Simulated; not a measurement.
Defect migration in rhombohedral LaAlO3: interstitial Li, charge state +1. All values below come from PBE, PAW (plane waves to 420 eV).

Settings: 120 host sites, the relaxed PBE lattice, the Γ point alone, smearing 0.01 eV, spin-restricted, no image-charge correction. Energies are static. Spin-orbit coupling is left out. The charge state is imposed; whether it is stable for some Fermi level was not computed. Sites that were not tried may lie lower.

Barriers: single points on a 2×2×2 k-point mesh shifted by half a step along c at the bands' geometries (they differ from the bands' own by up to 0.14 eV, and are uncertain by about as much).

Relaxed starting cell (atoms counted from 1):

```xyz
121
Lattice="10.8265 0.0000 0.0000 -5.4132 9.3760 0.0000 0.0000 0.0000 13.1933" Properties=species:S:1:pos:R:3 pbc="T T T"
La     0.0123     3.1160     5.4887
La    -2.6984     7.8146     5.4845
La     5.4178     3.1172     5.5075
La     2.7225     7.8152     5.4816
La    -0.0279     3.1314    12.0855
La    -2.7304     7.8094    12.0903
La     5.1159     2.9461    12.3421
La     2.6997     7.8351    12.0982
Al    -0.0258     3.1256     2.1973
Al    -2.7216     7.7999     2.1937
Al     5.3963     3.1181     2.2541
Al     2.6883     7.8116     2.1978
Al    -0.0254    -0.0082    -0.0096
Al    -2.7375     4.6816    -0.0195
Al     5.3931    -0.0363     0.0157
Al     2.6385     4.7165     0.0191
O     -0.1809     1.4980     1.1781
O     -2.9055     6.1832     1.1650
O      5.1671     1.5068     1.1877
O      2.4862     6.2056     1.1808
O     -1.2485     4.0205     0.9989
O     -3.9377     8.7127     1.0106
O      4.1347     4.0378     1.0670
O      1.4741     8.7442     1.0315
O      2.8799     0.0491     3.2195
O      0.1678     4.7421     3.2120
O      8.3047     0.0466     3.2284
O      5.5958     4.7335     3.2347
O     -1.5065     2.5756     3.2840
O     -4.2115     7.2621     3.2814
O      3.9098     2.5772     3.3160
O      1.2047     7.2675     3.2982
O      1.2038     2.2056     3.3739
O     -1.5073     6.8980     3.3699
O      6.6069     2.1853     3.3819
O      3.9082     6.8869     3.3695
O      1.4469     3.6818     1.1089
O     -1.2352     8.3412     1.0950
O      6.8611     3.6469     1.1062
O      4.1744     8.3546     1.0896
La    -0.0028    -0.0205     9.8849
La    -2.4180     4.8667     9.6399
La     5.4279     0.0042     9.8928
La     2.7248     4.6833     9.8983
La    -0.0251    -0.0016     3.3080
La    -2.7211     4.6974     3.2817
La     5.3953    -0.0006     3.3055
La     2.6852     4.6985     3.3013
Al     0.0087     0.0027     6.5922
Al    -2.6993     4.6960     6.5358
Al     5.4186     0.0144     6.5965
Al     2.7231     4.6885     6.5929
Al     2.7049     1.5635     4.4075
Al    -0.0078     6.2506     4.3825
Al     8.1140     1.5630     4.3971
Al     5.4096     6.2513     4.3929
O      2.5305     3.0723     5.5776
O     -0.1834     7.7645     5.5716
O      7.9266     3.0801     5.5568
O      5.2195     7.7682     5.5616
O      4.2053     0.9163     5.4197
O      1.4925     5.6079     5.4169
O      9.6159     0.9280     5.4208
O      6.9157     5.6286     5.4097
O      0.2103     1.6076     7.6107
O     -2.4691     6.3071     7.6026
O      5.6028     1.6315     7.6250
O      2.8764     6.3160     7.6128
O      1.2504     4.1308     7.6805
O     -1.4820     8.8496     7.6952
O      6.6633     4.1681     7.6857
O      3.9351     8.8353     7.6999
O     -1.4370     3.7761     7.7225
O     -4.1910     8.4452     7.7594
O      3.9459     3.7944     7.7914
O      1.2205     8.4777     7.7807
O      1.4932     0.5472     5.4935
O     -1.2137     5.2365     5.4729
O      6.9095     0.5512     5.5098
O      4.2031     5.2400     5.5069
La     2.6055     1.5231     1.1636
La    -0.0267     6.2258     1.1045
La     8.1146     1.5549     1.1037
La     5.4020     6.2370     1.0976
La     2.7238     1.5887     7.6858
La     0.0927     6.2907     7.6263
La     8.1213     1.5773     7.6916
La     5.4090     6.2594     7.6856
Al     2.6629     1.5357    10.9796
Al     0.0340     6.2783    11.0039
Al     8.1157     1.5863    10.9817
Al     5.4079     6.2281    11.0016
Al     0.0589     3.0975     8.7710
Al    -2.6962     7.8500     8.7749
Al     5.4344     3.1329     8.8098
Al     2.7225     7.8226     8.7998
O      2.5313    -0.0722     9.9796
O     -0.0871     4.6435     9.9433
O      7.9519    -0.0385     9.9738
O      5.2619     4.5933    10.0246
O      1.5211     2.4623     9.7908
O     -1.1850     7.1385     9.7764
O      6.9468     2.5047     9.7849
O      4.2200     7.1403     9.7993
O      2.7851     3.1713    12.0391
O      0.1645     7.8856    12.0049
O      8.2603     3.2205    11.9605
O      5.5723     7.8533    12.0093
O      1.1762     0.9946    12.0656
O     -1.5031     5.7101    12.0540
O      6.5920     1.0226    12.0938
O      3.8814     5.6875    12.0939
O      3.8820     0.6758    12.2071
O      1.1756     5.3517    12.1929
O      9.3037     0.6738    12.1839
O      6.5762     5.3108    12.1999
O     -1.1846     2.1282     9.8904
O     -3.8945     6.7905     9.8896
O      4.1995     2.1027     9.9283
O      1.5208     6.8208     9.9190
Li     6.7615     3.9089    10.9918
```
Cell charge +1.

End state 1 differs by these moves (Å; atoms that move under 0.25 Å are left out):

```csv
atom,element,Δx,Δy,Δz
7,La,0.29,0.17,-0.24
42,La,0.00,-0.36,0.50
66,O,-0.10,-0.15,0.22
88,La,-0.29,0.17,-0.24
100,O,0.00,0.19,-0.27
107,O,0.10,-0.15,0.22
121,Li,0.00,1.56,-2.20
```

What is the computed forward and backward barriers to end state 1 (PBE, PAW)?

forward 0.51 eV, backward 0.51 eV; at the saddle point atom 121 has neighbours La at 2.17; O at 1.62, 2 O at 1.99, 2 O at 2.12 Å. The check of the saddle point's order was inconclusive, and it lies on a symmetry element of the cell, where a band can be held.
